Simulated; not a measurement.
By hand: formation energy of C_i in Cu (fcc, Fm-3m)

We look at the formation energy of C_i in Cu (fcc, Fm-3m). Reaction: C (graphite) + 8 Cu (fcc) → cell A.

A: a supercell of 8 sites of Cu (fcc, Fm-3m) with C off the lattice sites (6 Cu at 1.86 Å); spin state with PBE: run without spin.

Method: PAW, neutral cells at 0 K with nuclei at rest, on structures from PBE+D3(BJ). The program runs with its PAW set soft_1. The cell is small for its defects, so this is an ordered compound on the host's lattice rather than an isolated defect. Its lattice was held at that of relaxed pure Cu, and only the atoms were relaxed. Cell A has symmetry Fm-3m and got no random move, so less symmetric positions, which may lie lower, weren't tried.

Total energies of the cells in eV, at zero smearing width. They compare only within one column; the weights balance every element.

```json
[
 {"cell": "A: Cu:C_i", "atoms": "9", "weight": "+1", "PBE+D3(BJ)": "-53254.27534"},
 {"cell": "C (graphite)", "atoms": "4", "weight": "−1/4", "PBE+D3(BJ)": "-1004.33947"},
 {"cell": "Cu (fcc)", "atoms": "8", "weight": "−1", "PBE+D3(BJ)": "-53006.22332"}
]
```

PBE+D3(BJ): (-53254.27534) − 1/4 × (-1004.33947) − (-53006.22332) = 3.033 eV.

What follows from the PBE+D3(BJ) value: If an isolated defect cost the same as in this small cell, which wasn't tested, then with the reservoirs of the reaction as written, and without entropy terms or charged states, the share of sites that hold the defect in equilibrium would be exp(−3.03 eV/k_BT) = 5.4×10^-16 at 1000 K.
